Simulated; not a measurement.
## AlN: pressure series

Base system: AlN in the rock salt structure (space group Fm-3m, No. 225; a model cell, its experimental status unchecked).

Space group Fm-3m (No. 225); a = b = c = 4.071 Å, α = β = γ = 90.00°

```
atom  site  symmetry       x       y       z
----  ----  --------  ------  ------  ------
Al      4a      m-3m  0.0000  0.0000  0.0000
N       4b      m-3m  0.5000  0.5000  0.5000
```
(The calculation used a cell of 2 atoms; values per cell refer to that cell.)

Cell and atoms are relaxed at each pressure.

Calculations: Kohn–Sham DFT with the PBE functional, run with PAW and 420 eV plane waves, scalar-relativistic without spin-orbit coupling.

| pressure (GPa) | band gap (eV) |
|---|---|
| -2 | 4.36 |
| -1 | 4.40 |
| 0 | 4.44 |
| 0.3 | 4.45 |
| 0.7 | 4.46 |
| 3 | ? |
| 5 | 4.62 |
| 7.5 | 4.71 |
| 10 | 4.79 |

Fit E_g = E₀ + αP + βP² to the rows shown and predict the withheld row.

Least squares on the printed values gives E₀ = 4.44 eV, α = 38.0 meV/GPa, β = -0.27 meV/GPa² (largest residual 0.00 eV); this predicts 4.55 eV, and the run gives 4.55 eV, in agreement.

Load acts through the strain it causes; cell and atoms are relaxed under it. Stability against distortions was not tested. No other phases were tried under pressure. The base started in P3_121 and relaxed to Fm-3m at this level. This is not the structure that AlN has at room temperature and ambient pressure.
